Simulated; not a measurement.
**How the smallest direct gap on the k points sampled of Al4C3 (R-3m, No. 166) moves with the method**

No measured gap is used here.

```tsv
level (code)	value (eV)	cell (Å³/atom)
LDA	2.00	11.20
PBEsol-D3(BJ)	1.93	11.24
Hartree–Fock	9.26	11.54
G0W0@PBEsol	?	11.42
```

Q: Fill in the missing entries.

A: 
- G0W0@PBEsol, value (eV): 3.12

At these levels the smallest gap is indirect and lower: LDA 1.31, PBEsol-D3(BJ) 1.24, Hartree–Fock 8.33, G0W0@PBEsol 2.40 eV. Computed values are for a static lattice.  Values are at the level's own equilibrium cell; G0W0@PBEsol at the measured cell. Cutoffs and k meshes differ between the levels. The program's density-functional and Hartree–Fock values are scalar-relativistic unless marked +SOC, with PAW data made under PBE.
